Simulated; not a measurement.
**Pressure series in SrCoO3**

The parent structure is SrCoO3 in the cubic perovskite structure (space group Pm-3m, No. 221; ferromagnetic).

```
CELL_PARAMETERS angstrom
      3.76939     0.00000     0.00000
      0.00000     3.76939     0.00000
      0.00000     0.00000     3.76939
ATOMIC_POSITIONS crystal
  Sr 0.00000 0.00000 0.00000
  Co 0.50000 0.50000 0.50000
  O  0.50000 0.50000 0.00000
  O  0.00000 0.50000 0.50000
  O  0.50000 0.00000 0.50000
```

Cell and atoms are relaxed at each pressure.

Level of theory: PBEsol (plane waves to 420 eV, PAW, no spin-orbit coupling).

```tsv
variant	lattice parameter a	largest site moment
base	3.769 Å	1.69 μB
pressure −2 GPa	3.784 Å	1.70 μB
pressure −1 GPa	3.777 Å	1.69 μB
pressure 0.3 GPa	3.767 Å	1.68 μB
pressure 0.7 GPa	3.764 Å	1.68 μB
pressure 1.5 GPa	3.759 Å	1.67 μB
pressure 3 GPa	3.749 Å	1.66 μB
pressure 5 GPa	3.736 Å	1.65 μB
pressure 7.5 GPa	…	1.64 μB
pressure 10 GPa	3.706 Å	1.62 μB
```

Task: Fill in the withheld entries from the trend.

Result: 
- pressure 7.5 GPa, lattice parameter a: 3.720 Å

Load acts through the strain it causes; cell and atoms are relaxed under it. Stability against distortions was not tested. Competing high-pressure phases were not computed. No Hubbard U is applied and the magnetic state is the run's own (SrCoO3 ferromagnetic); small cells can't hold the antiferromagnetic order that many such compounds have, so gaps and moments can be off. Many cubic perovskites are stable only at high temperature; tilts and polar distortions were not tested.

The program is an electronic-structure code.
